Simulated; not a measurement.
Take CeO$_{2}$ in the fluorite structure (space group Fm-3m, No. 225; a = 5.4645 Å) as the base.

(Cell as relaxed with PBE.)

Levels (PAW, earlier PAW set): PBE (420 eV, no SOC); PBEsol (420 eV, no SOC).

Each level relaxes its own structure.

```json
[
 {"quantity": "volume per atom", "PBE": "13.60 Å³", "PBEsol": "13.11 Å³"},
 {"quantity": "lattice parameter a", "PBE": "5.464 Å", "PBEsol": "5.399 Å"},
 {"quantity": "band gap", "PBE": "1.87 eV", "PBEsol": "1.96 eV"},
 {"quantity": "gap character", "PBE": "indirect, K–Γ (31 % along) → L", "PBEsol": "indirect, a point along ⟨110⟩, about 0.9 Å⁻¹ from Γ → L"}
]
```

PBE's volume per atom lies 0.49 Å³ above PBEsol's (3.7 %); PBE's lattice parameter a lies 0.0659 Å above PBEsol's (1.2 %); PBE's band gap lies 0.09 eV below PBEsol's; both gaps are indirect, from a point on the Γ–K line (along ⟨110⟩) to L, and the small shift of that point is smaller than the k-point sampling can resolve. Neither level is exact; PBEsol is the comparison here, not a measurement.

Whether these cells are dynamically stable was not tested. Starting moments died away, as expected for Ce⁴⁺ with its empty 4f shell. All final runs are without spin polarisation.
